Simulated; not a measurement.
Base system: Li2O2 (space group P6_3/mmc, No. 194; a = 3.1231 Å, c = 7.5647 Å; with O–O pairs, as in a peroxide).

Perturbation: hydrostatic tension (pressure −1 GPa).

Levels (PAW): PBEsol (420 eV, scalar-relativistic without spin-orbit coupling); r2SCAN (500 eV, no spin-orbit coupling).

The geometry is relaxed with PBEsol.

| Quantity | Result |
|---|---|
| PBEsol pressure | -0.99 GPa |
| PBEsol lowest conduction level above the VBM at special points | Γ 2.18 eV; M 3.07 eV; A 3.35 eV; L 3.36 eV |
| PBEsol smallest direct gap | 2.19 eV |

Predict the pressure, lowest conduction level above the VBM at special points and smallest direct gap from r2SCAN.

The pressure falls by 0.15 GPa (-0.99 GPa → -1.14 GPa); the lowest conduction level above the VBM at special points becomes Γ 2.88 eV; M 3.80 eV; A 4.11 eV; L 4.13 eV (PBEsol: Γ 2.18 eV; M 3.07 eV; A 3.35 eV; L 3.36 eV); the smallest direct gap grows by 0.70 eV to 2.89 eV.

Single points use the geometry relaxed with PBEsol. Their cutoffs differ, which shifts pressures a little. Load acts through the strain it causes; cell and atoms are relaxed under it. No phonon test of stability was made.
